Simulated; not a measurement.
A geometry from early in the relaxation of the (331) surface of bcc W in its 1x1 cell, outermost plane spacing 0.37 Å in the ideal cut.

```xyz
29
Lattice="4.5033 0.0000 0.0000 2.2516 9.8146 0.0000 0.0000 0.0000 26.5000" Properties=species:S:1:pos:R:3 pbc="T T T"
W      2.2516     1.5497     8.1363
W      4.5033     3.0994     8.5016
W      2.2516     4.6490     8.8668
W      4.5033     6.1987     9.2321
W      2.2516     7.7484     9.5974
W      4.5033     9.2981     9.9626
W      4.5033     1.0331    10.3279
W      2.2516     2.5828    10.6932
W      4.5033     4.1325    11.0584
W      2.2516     5.6822    11.4237
W      4.5033     7.2318    11.7889
W      2.2516     8.7815    12.1542
W      2.2516     0.5166    12.5195
W      4.5033     2.0662    12.8847
W      2.2516     3.6159    13.2500
W      4.5033     5.1656    13.6153
W      2.2516     6.7153    13.9805
W      4.5033     8.2650    14.3458
W      0.0000     0.0000    14.7111
W      2.2516     1.5497    15.0763
W      4.5033     3.0994    15.4416
W      2.2516     4.6490    15.8068
W      4.5033     6.1987    16.1721
W      2.2516     7.7484    16.5374
W      4.5033     9.2981    16.9026
W      4.5033     1.0331    17.2679
W      2.2516     2.5828    17.6332
W      4.5033     4.1325    17.9984
W      2.2516     5.6822    18.3637
```

Set-up: 29 atoms, 10.2 Å thick at the start (thin: gaps and levels are the slab's own); mesh 9x4x1; 0.1 eV smearing; dipole correction on; one frame; held to the part of the start's symmetry that mesh and held atoms allow; no spin, no spin-orbit, no U.

Problem. Which of the free atoms feel forces over three tenths of the largest in PBE, and what are they?

Solution. 

```csv
atom,Fx (eV/Å),Fy,Fz
W1,0.00,1.18,2.23
W29,0.00,-1.18,-2.23
W2,0.00,-0.61,1.20
W28,0.00,0.61,-1.20
W8,0.00,-0.04,-1.28
W22,0.00,0.04,1.28
W7,0.00,-0.16,-1.23
W23,0.00,0.16,1.23
W9,0.00,-0.02,-0.89
W21,0.00,0.02,0.89
W10,0.00,0.14,-0.79
W20,0.00,-0.14,0.79
W3,0.00,-0.05,0.77
W27,0.00,0.05,-0.77
W4,0.00,-0.20,0.71
W26,0.00,0.20,-0.71
W5,0.00,-0.10,0.68
W25,0.00,0.10,-0.68
```
